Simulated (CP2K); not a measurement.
# Short convergence ladders for PdIn (P4mm, 2 atoms in the cell)

```yaml
crystal:
  lattice:
    - [3.25975, 0.00000, 0.00000]
    - [0.00000, 3.25975, 0.00000]
    - [0.00000, 0.00000, 3.25975]
  atoms:
    - { symbol: In, position: [0.50000, 0.50000, 0.51534] }
    - { symbol: Pd, position: [0.00000, 0.00000, 0.00000] }
```

Base method: CP2K with PBE, GPW, DZVP-MOLOPT-SR-GTH basis, GTH-PBE potentials (GTH_POTENTIALS).

Base settings: CUTOFF = 500 Ry; REL_CUTOFF = 50 Ry; SMEAR/METHOD = GAUSSIAN; SIGMA = 0.1 eV; KPOINTS/SCHEME = MONKHORST-PACK 5 5 5; XC_FUNCTIONAL = PBE; In/BASIS_SET = DZVP-MOLOPT-SR-GTH-q13; In/POTENTIAL = GTH-PBE-q13; Pd/BASIS_SET = DZVP-MOLOPT-SR-GTH-q18; Pd/POTENTIAL = GTH-PBE-q18.

Core times come from one kind of shared machine, to one figure; runs under 30 s give none.

**The k-point mesh at a smearing width of 0.02 eV**

In this ladder: SIGMA = 0.02 eV. Moved along: GAMMA_CENTERED.

Only quantities that move along the ladder and can be compared are tabulated.

| KPOINTS/SCHEME | free energy less the last step's (meV/atom) | pressure (GPa) | largest difference of a force vector from the last step's (eV/Å) |
|---|---|---|---|
| MONKHORST-PACK 4 4 4 | 9.87 | 6.94 | 0.016 |
| MONKHORST-PACK 5 5 5 | 5.20 | 7.46 | 0.001 |
| MONKHORST-PACK 6 6 6 | 15.77 | 6.98 | 0.003 |
| MONKHORST-PACK 9 9 9 | 6.65 | 6.69 | 0.001 |
| MONKHORST-PACK 11 11 11 | 0.00 | 6.59 | 0.000 |

Coarsest KPOINTS/SCHEME that holds the forces within 0.01 eV/Å of the last step, with all finer ones: MONKHORST-PACK 5 5 5; the step before is off by 0.016 eV/Å.

Coarsest KPOINTS/SCHEME that holds the free energy within 2 meV/atom: not settled: the last two steps still differ by 6.6 meV/atom, over half the tolerance, so the ladder does not show it.

Coarsest KPOINTS/SCHEME that holds the pressure within 0.5 GPa of the last step, with all finer ones: MONKHORST-PACK 6 6 6; the step before is off by 0.86 GPa.

**The width of Fermi-Dirac smearing**

In this ladder: SMEAR/METHOD = FERMI_DIRAC; SIGMA = default; KPOINTS/SCHEME = MONKHORST-PACK 8 8 8; GAMMA_CENTERED = T.

Narrow widths need finer meshes than wide ones, so the last steps can hold mesh noise.

Only quantities that move along the ladder and can be compared are tabulated; pressure and forces are left out, as mesh noise rules them at narrow widths.

```csv
ELECTRONIC_TEMPERATURE,free energy less the last step's (meV/atom),energy extrapolated to zero width less the last step's (meV/atom),core time / last (rough)
11604.5 K,-656.04,92.24,0.9
5802.26 K,-136.29,7.25,1
3481.36 K,-44.51,-1.21,0.8
2320.9 K,-17.06,-1.40,0.7
1160.45 K,0.00,0.00,1
```

Widest ELECTRONIC_TEMPERATURE that holds the energy extrapolated to zero width within 2 meV/atom: not settled: the last two steps still differ by 1.4 meV/atom, over half the tolerance, so the ladder does not show it.

Widest ELECTRONIC_TEMPERATURE that holds the free energy within 5 meV/atom: not settled: the last two steps still differ by 17 meV/atom, over half the tolerance, so the ladder does not show it.

The extrapolation to zero width removes most of the smearing's effect on the energy.

**The width of cold smearing**

In this ladder: SMEAR/METHOD = MARZARI_VANDERBILT; KPOINTS/SCHEME = MONKHORST-PACK 8 8 8; GAMMA_CENTERED = T.

Narrow widths need finer meshes than wide ones, so the last steps can hold mesh noise.

Only quantities that move along the ladder and can be compared are tabulated; pressure and forces are left out, as mesh noise rules them at narrow widths.

| SIGMA | free energy less the last step's (meV/atom) | core time / last (rough) |
|---|---|---|
| 1 eV | 12.45 | 0.7 |
| 0.5 eV | 1.42 | 0.9 |
| 0.3 eV | -0.84 | 0.6 |
| 0.2 eV | -1.01 | 0.7 |
| 0.1 eV | 0.00 | 1 |

Widest SIGMA that holds the free energy within 5 meV/atom of the last step, with all finer ones: 0.5 eV; the step before is off by 12 meV/atom.

On the base run: the starting cell has typed, rounded lattice constants, without a prior relaxation at this level. Its lattice was rescaled by up to half a per cent. One atom was moved a little off its site on purpose. Spin polarisation is off. Values carry the incompleteness of an atom-centred basis. In the base run, with a pressure of about 7 GPa the cell is away from its equilibrium volume at this level. Without a gap this mesh is coarse (it stands for a supercell whose shortest vector is 16 Å).

Left out of this page: 4 runs of the series outside the window shown, repeating another row's setting, or not comparable.
